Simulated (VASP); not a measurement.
## TlBr: stress against strain

TlBr (CsCl type, Pm-3m, 29.899 Å³/atom and stress up to 0.07 GPa in the relaxed cell, cube axes along x, y and z) under an equal strain ε along x and y, with z held. PBEsol in VASP (plane waves, PAW), 480 eV, 8×8×8 Γ-centred mesh, Gaussian smearing 0.05 eV; ions are relaxed, or left where forces stay under 0.02 eV/Å, within the symmetry of each cell. Against the start cell, which lies near the measured one, the relaxed cell differs by -5.9 % in volume; the values below rest on it. Stress is positive for a compressed cell.

Here s stands for strain and y for stress xx.

| strain (%) | stress xx (GPa) |
|---|---|
| -3.00 | ? |
| -1.50 | 1.09 |
| -1.00 | 0.73 |
| -0.50 | 0.39 |
| 0.00 | 0.07 |
| 0.50 | -0.24 |
| 1.00 | -0.54 |
| 1.50 | -0.81 |

Fit y of the 7 rows that show it with a straight line. Means: s 0, y 0.099. About the means, the sum of products is -4.4350 and the sum of squares of s is 7.0000; the slope is their ratio. Least squares gives y = 0.099 - 0.6336·s. Residuals (row less fit): 0.041, -0.003, -0.026, -0.029, -0.022, -0.005, 0.041; standard error 0.033 (degrees of freedom: 5). The slope gives the elastic constants C11 + C12 = 63 ± 1 GPa (± standard error of the fit, which holds the terms cut off).

Task: Estimate the missing y (s = -3.00); what did the run itself give?

Result: y = 0.099 - 0.6336 × (-3.0) = 2.000 GPa. The calculation gives 2.27 GPa, 0.270 GPa above the prediction (8.8 % of the range of y in the table). The row lies outside the fitted rows, so this is an extrapolation. From the scatter of the fitted rows alone, a prediction at this place has a standard error of 0.051 GPa, so the miss is 5.3 times that.

A polynomial of degree 2 through the 12 other runs of the series gives 2.26 there, so most of the miss is curvature that the fit leaves out. The primitive cell is held to its symmetry, so no distortion that would lower it under strain is tested. Spin-orbit coupling is left out, which can shift these values for the heavy elements here. Rows are the converged runs of the series near zero and its far end, less any whose ions stayed unrelaxed beside relaxed ones; series whose fitted rows scatter by over a few per cent of the range, as at a crossing or softening among them, aren't shown in this form. Most that stay on the fit to the last digits aren't either.
